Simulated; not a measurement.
Model: wurtzite AlN(10-10), 3x2 cell, 3 double layers, lowest double layer fixed; cell 9.3 x 10.0 Å; two cation sites carry OH and two anion sites H; about 6 Å thick over the host's atoms, 24 atoms held. Computed with PBE-D3(BJ) (plane waves to 420 eV, PAW). k mesh 1 x 1 x 1. The slab states were run without spin polarisation. A thicker slab, a larger cell or a denser mesh can move such energies by a tenth of an eV or more. Energies are static: no zero-point or thermal part. Each state was relaxed from one prepared geometry.

End state of this step: BDMAS exchanges a ligand with a surface O-H group and HNMe2 forms. Atoms near the product:

```
atom     x (Å)   y (Å)   z (Å)
------  ------  ------  ------
Al(1)    0.004   0.105   6.965
Al(14)   1.513  -2.551   6.403
N(15)    1.566  -0.654   6.363
N(24)    3.124   1.877   7.175
Al(25)   3.117   0.125   6.978
Al(26)   4.669   2.485   6.400
N(36)    3.117  -3.137   7.219
Al(38)   4.670  -2.541   6.355
N(39)    4.666  -0.657   6.353
N(48)    6.213   1.873   7.158
Al(49)   6.220   0.122   6.979
N(60)    6.224  -3.125   7.205
Al(62)   7.826  -2.548   6.400
N(63)    7.773  -0.653   6.360
O(72)    3.262   4.558   9.016
H(73)    4.469   1.558   9.223
O(74)    6.234   4.620   9.032
H(75)    5.363   4.366   9.378
H(76)    3.106  -2.855   8.206
H(77)    6.237  -2.891   8.205
Si(a0)   2.510   4.777  10.440
N(a1)    4.528   0.805   9.918
C(a2)    5.805   0.161   9.913
H(a3)    6.610   0.902   9.901
H(a4)    5.916  -0.511  10.777
H(a5)    5.975  -0.533   9.017
C(a6)    3.401  -0.072   9.832
H(a7)    3.380  -0.789  10.666
H(a8)    2.466   0.499   9.821
H(a9)    3.405  -0.751   8.914
N(a10)   0.954   4.030  10.575
C(a11)  -0.133   4.561   9.808
H(a12)  -1.129   4.365  10.233
H(a13)  -0.032   5.643   9.650
H(a14)  -0.215   4.015   8.807
C(a15)   0.811   2.612  10.881
H(a16)  -0.093   2.443  11.491
H(a17)   0.718   2.006   9.962
H(a18)   1.680   2.265  11.455
H(a19)   2.256   6.247  10.633
H(a20)   3.348   4.213  11.537
```

### Question
What energy does it take to move HNMe2 into the gas, one a cell, with the surface relaxed behind it, and what are its closest contacts before it leaves?

### Answer
0.91 eV. Its closest contacts to the rest of the cell: H(a9)...Al(25) 2.14 Å, H(a5)...Al(49) 2.15 Å, H(a9)...H(76) 2.24 Å. The amine rests on its methyl hydrogens, and its nitrogen is not bound to Al. This is a local minimum: an amine bound through nitrogen to an open Al site, which was not tried here, would be expected to hold more strongly.

Here BDMAS is SiH2(NMe2)2; HNMe2 is dimethylamine.
